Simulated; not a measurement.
# BaF2: response to strain

The parent structure is BaF2 (space group Pnma, No. 62; a = 6.643 Å, b = 4.013 Å, c = 7.857 Å; a cell from a computed database, its experimental status unchecked). Axes: x, y, z lie along a, b, c of the conventional cell.

Strains are applied to the cell and any free atomic positions relax; under biaxial strain the out-of-plane vector relaxes too; under stress the whole cell relaxes.

The values are results of PBEsol/PAW, no spin-orbit coupling, not measurements.

```csv
change,band gap,volume per atom,width of the top valence band
base,7.06 eV,17.46 Å³,0.24 eV
"biaxial strain +2.28 %, plane normal [001], relaxed out of plane",6.90 eV,17.93 Å³,0.26 eV
isotropic strain −1.53 %,…,16.67 Å³,0.25 eV
"uniaxial stress, 1 GPa tension along x",6.98 eV,17.57 Å³,0.25 eV
```

Task: What belongs in the blanks?

Result: 
- isotropic strain −1.53 %, band gap: 7.09 eV

Gaps are read on the SCF mesh and a high-symmetry path. Stability under load was not tested beyond the relaxation.
